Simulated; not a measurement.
Start from SnO₂ in the rutile structure (space group P4_2/mnm, No. 136).

```xyz
6
Lattice="4.8276 0.0000 0.0000 0.0000 4.8276 0.0000 0.0000 0.0000 3.2381" Properties=species:S:1:pos:R:3 pbc="T T T"
Sn     0.0000     0.0000     0.0000
Sn     2.4138     2.4138     1.6191
O      1.4800     1.4800     0.0000
O      3.8938     0.9337     1.6191
O      0.9337     3.8938     1.6191
O      3.3475     3.3475     0.0000
```

Cartesian axes are those of the cell as printed.

The values are results of an electronic-structure code, PBE, PAW, cutoff 420 eV, spin-orbit coupling left out, not measurements.

Base values:

| Property | Value |
|---|---|
| Shortest interatomic distance | 2.089 Å |
| Band gap | 0.68 eV |
| Gap character | direct at Γ |
| Electron mass | 0.16 mₑ along c, 0.17 mₑ across (at Γ) |

It is then changed as follows: tensor shear ε_xz = +0.67 % (engineering shear γ = 0.0134), atoms relaxed at fixed cell.

Task: What does the calculation give for the shortest interatomic distance after the change?

Result: The shortest interatomic distance drops by 0.0058 Å to 2.084 Å.

Task: Predict the new energy relative to the base.

Result: The energy increases by 0.6 meV/atom.

Task: What does the calculation give for the band gap after the change?

Result: The band gap is still 0.68 eV.

Task: Estimate the effect on the gap character.

Result: The gap character stays direct at Γ.

Task: What does the calculation give for the electron mass after the change?

Result: The electron mass goes from 0.16 mₑ along c, 0.17 mₑ across (at Γ) to 0.16 mₑ along z, 0.17 mₑ across (at Γ).

The cells carry an imposed strain or load. Effective masses come from finite differences of ±0.01 Å⁻¹. Whether these cells are dynamically stable was not tested. k-point labels follow each cell's own Brillouin zone.
